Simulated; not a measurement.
System: interstitial H in beta Si3N4 (charge state +1). These are PBE, PAW (plane waves to 420 eV) values and carry that method's errors.

Settings: 224 host sites, the relaxed PBE lattice, the Γ point alone, smearing 0.01 eV, spin-restricted, no image-charge correction. Energies are static. The charge state is imposed; whether it is stable for some Fermi level was not computed. Sites that were not tried may lie lower.

Barriers: single points on a 2×2×2 k-point mesh shifted by half a step along c at the bands' geometries.

Relaxed starting cell (atoms counted from 1):

```xyz
225
Lattice="15.3274 0.0000 0.0000 -7.6637 13.2739 0.0000 0.0000 0.0000 11.7064" Properties=species:S:1:pos:R:3 pbc="T T T"
Si     2.4441     1.1721     2.1941
Si     2.4444     1.1708     5.1190
Si     2.4446     1.1727     8.0427
Si     2.4448     1.1730    10.9711
Si    -1.3899     7.7976     2.1935
Si    -1.3919     7.7990     5.1195
Si    -1.3912     7.7980     8.0445
Si    -1.3898     7.7966    10.9718
Si    10.1089     1.1626     2.1931
Si    10.1084     1.1627     5.1191
Si    10.1089     1.1624     8.0440
Si    10.1092     1.1623    10.9720
Si     6.2452     7.7884     2.2055
Si     6.2707     7.8035     5.1221
Si     6.2672     7.8049     8.0412
Si     6.1889     7.7506    10.9600
Si     0.2175     2.6990     0.7292
Si     0.2171     2.6989     3.6561
Si     0.2172     2.6990     6.5815
Si     0.2175     2.6991     9.5080
Si    -3.6016     9.3444     0.7317
Si    -3.6107     9.3412     3.6585
Si    -3.6168     9.3387     6.5821
Si    -3.6018     9.3470     9.5058
Si     7.8822     2.6900     0.7292
Si     7.8818     2.6926     3.6561
Si     7.8816     2.6948     6.5816
Si     7.8825     2.6884     9.5081
Si     4.0291     9.3361     0.7333
Si     4.0370     9.3348     3.6601
Si     4.0395     9.3327     6.5798
Si     4.0287     9.3371     9.4990
Si     5.4388     1.5386     2.1931
Si     5.4391     1.5381     5.1191
Si     5.4391     1.5387     8.0440
Si     5.4390     1.5390    10.9720
Si     1.5992     8.1698     2.1940
Si     1.6002     8.1707     5.1189
Si     1.5986     8.1700     8.0426
Si     1.5981     8.1700    10.9710
Si    13.1059     1.5367     2.1935
Si    13.1057     1.5343     5.1195
Si    13.1062     1.5355     8.0445
Si    13.1067     1.5373    10.9718
Si     9.2965     8.1535     2.2056
Si     9.2707     8.1680     5.1222
Si     9.2711     8.1644     8.0413
Si     9.3571     8.1239    10.9601
Si     1.3904     5.4781     0.7291
Si     1.3906     5.4778     3.6561
Si     1.3905     5.4779     6.5815
Si     1.3903     5.4781     9.5079
Si    -2.4342    12.1205     0.7292
Si    -2.4363    12.1188     3.6561
Si    -2.4381    12.1175     6.5816
Si    -2.4330    12.1216     9.5081
Si     9.0640     5.4605     0.7333
Si     9.0611     5.4680     3.6601
Si     9.0617     5.4712     6.5799
Si     9.0633     5.4597     9.4991
Si     5.2085    12.1218     0.7318
Si     5.2158    12.1154     3.6585
Si     5.2211    12.1114     6.5821
Si     5.2063    12.1203     9.5057
Si    -1.6029     5.1044     0.7292
Si    -1.6027     5.1047     3.6561
Si    -1.6027     5.1046     6.5815
Si    -1.6028     5.1043     9.5080
Si    -5.4243    11.7586     0.7334
Si    -5.4294    11.7524     3.6601
Si    -5.4325    11.7514     6.5799
Si    -5.4234    11.7585     9.4990
Si     6.0618     5.0890     0.7318
Si     6.0636     5.0985     3.6585
Si     6.0644     5.1050     6.5821
Si     6.0641     5.0879     9.5057
Si     2.2206    11.7448     0.7292
Si     2.2231    11.7438     3.6561
Si     2.2251    11.7429     6.5816
Si     2.2190    11.7453     9.5081
Si     3.6163     3.9470     2.1935
Si     3.6185     3.9480     5.1195
Si     3.6173     3.9479     8.0445
Si     3.6155     3.9474    10.9718
Si    -0.2155    10.5801     2.1931
Si    -0.2152    10.5806     5.1191
Si    -0.2157    10.5803     8.0440
Si    -0.2159    10.5800    10.9720
Si    11.2890     3.9394     2.1941
Si    11.2878     3.9398     5.1190
Si    11.2892     3.9387     8.0427
Si    11.2895     3.9383    10.9711
Si     7.4546    10.6133     2.2055
Si     7.4550    10.5837     5.1222
Si     7.4579    10.5860     8.0412
Si     7.4500    10.6811    10.9601
N      3.8352     2.2189     2.1921
N      3.8355     2.2191     5.1187
N      3.8358     2.2198     8.0449
N      3.8357     2.2198    10.9720
N     -0.0028     8.8512     2.1921
N     -0.0031     8.8513     5.1187
N     -0.0038     8.8513     8.0449
N     -0.0038     8.8512    10.9720
N     11.4999     2.2112     2.1921
N     11.5000     2.2109     5.1187
N     11.5003     2.2103     8.0449
N     11.5003     2.2103    10.9720
N      7.6655     8.8516     2.1227
N      7.6654     8.8518     5.1085
N      7.6653     8.8517     8.1058
N      7.6653     8.8517    11.1078
N      0.0016     4.4271     0.7284
N      0.0016     4.4271     3.6552
N      0.0016     4.4271     6.5817
N      0.0017     4.4271     9.5089
N     -3.8301    11.0683     0.7277
N     -3.8300    11.0677     3.6547
N     -3.8319    11.0668     6.5831
N     -3.8279    11.0702     9.5098
N      7.6690     4.4249     0.7277
N      7.6684     4.4251     3.6547
N      7.6686     4.4272     6.5831
N      7.6696     4.4221     9.5098
N      3.8299    11.0621     0.7277
N      3.8303    11.0624     3.6547
N      3.8320    11.0613     6.5830
N      3.8271    11.0630     9.5098
N      1.0300     2.1958     2.1923
N      1.0303     2.1956     5.1187
N      1.0303     2.1963     8.0450
N      1.0300     2.1954    10.9718
N     -2.8062     8.8294     2.1944
N     -2.8092     8.8280     5.1205
N     -2.8077     8.8288     8.0448
N     -2.8083     8.8278    10.9716
N      8.6942     2.1906     2.1921
N      8.6944     2.1916     5.1189
N      8.6942     2.1903     8.0449
N      8.6942     2.1894    10.9723
N      4.8543     8.8305     2.1923
N      4.8573     8.8274     5.1184
N      4.8560     8.8290     8.0457
N      4.8435     8.8279    10.9684
N      6.2811     1.9921     0.7290
N      6.2822     1.9899     3.6556
N      6.2826     1.9904     6.5818
N      6.2814     1.9907     9.5086
N      2.4431     8.6215     0.7289
N      2.4454     8.6225     3.6554
N      2.4456     8.6227     6.5817
N      2.4418     8.6224     9.5072
N     13.9493     1.9821     0.7292
N     13.9489     1.9829     3.6561
N     13.9492     1.9828     6.5822
N     13.9494     1.9825     9.5085
N     10.1201     8.6182     0.7303
N     10.1107     8.6297     3.6590
N     10.1056     8.6294     6.5844
N     10.1144     8.6310     9.5034
N      1.4198     6.4333     2.1923
N      1.4198     6.4337     5.1187
N      1.4193     6.4334     8.0450
N      1.4202     6.4336    10.9718
N     -2.4078    13.0734     2.1921
N     -2.4087    13.0730     5.1189
N     -2.4075    13.0736     8.0449
N     -2.4068    13.0740    10.9723
N      9.0895     6.4279     2.1923
N      9.0905     6.4320     5.1185
N      9.0898     6.4302     8.0458
N      9.0969     6.4200    10.9685
N      5.2568    13.0682     2.1944
N      5.2596    13.0663     5.1204
N      5.2581    13.0672     8.0448
N      5.2592    13.0671    10.9716
N      2.8090     4.4547     0.7291
N      2.8085     4.4540     3.6560
N      2.8084     4.4543     6.5821
N      2.8086     4.4546     9.5085
N     -1.0292    11.0829     0.7290
N     -1.0278    11.0849     3.6556
N     -1.0285    11.0850     6.5818
N     -1.0282    11.0838     9.5086
N     10.4759     4.4442     0.7289
N     10.4739     4.4457     3.6555
N     10.4736     4.4457     6.5818
N     10.4757     4.4426     9.5072
N      6.6404    11.0944     0.7303
N      6.6350    11.0804     3.6590
N      6.6378    11.0763     6.5844
N      6.6320    11.0830     9.5033
N      2.4133     0.2157     0.7289
N      2.4130     0.2131     3.6555
N      2.4132     0.2128     6.5818
N      2.4149     0.2163     9.5072
N     -1.4259     6.8445     0.7292
N     -1.4250     6.8444     3.6561
N     -1.4252     6.8442     6.5822
N     -1.4256     6.8442     9.5085
N     10.0804     0.2064     0.7290
N     10.0780     0.2067     3.6556
N     10.0783     0.2060     6.5818
N     10.0792     0.2069     9.5086
N      6.2355     6.8427     0.7303
N      6.2504     6.8451     3.6589
N      6.2527     6.8496     6.5843
N      6.2496     6.8412     9.5033
N     -2.4449     4.6521     2.1923
N     -2.4452     4.6519     5.1187
N     -2.4446     4.6516     8.0450
N     -2.4452     4.6523    10.9718
N     -6.2749    11.2968     2.1923
N     -6.2791    11.2958     5.1185
N     -6.2771    11.2961     8.0458
N     -6.2718    11.3074    10.9685
N      5.2181     4.6576     2.1944
N      5.2183     4.6611     5.1204
N      5.2183     4.6593     8.0448
N      5.2178     4.6603    10.9715
N      1.3823    11.2913     2.1920
N      1.3830    11.2906     5.1189
N      1.3819    11.2914     8.0449
N      1.3812    11.2918    10.9723
H      7.6653     8.8516     0.4847
```
Cell charge +1.

End state 1 differs by these moves (Å; atoms that move under 0.08 Å are left out):

```csv
atom,element,Δx,Δy,Δz
16,Si,0.07,0.05,0.01
21,Si,0.08,0.05,0.00
45,Si,-0.07,-0.02,0.07
48,Si,-0.13,0.01,-0.07
96,Si,-0.01,-0.09,0.01
112,N,-0.01,0.00,-0.14
157,N,-0.08,0.12,0.00
225,H,1.88,0.79,0.24
```

Question: Estimate the forward and backward barriers to end state 1 that PBE, PAW returns for this input.

Answer: forward 1.75 eV, backward 1.26 eV; at the saddle point atom 225 has neighbours N at 1.36, N at 1.44, N at 2.10; Si at 1.78, Si at 2.15 Å. The program found a first-order saddle point.
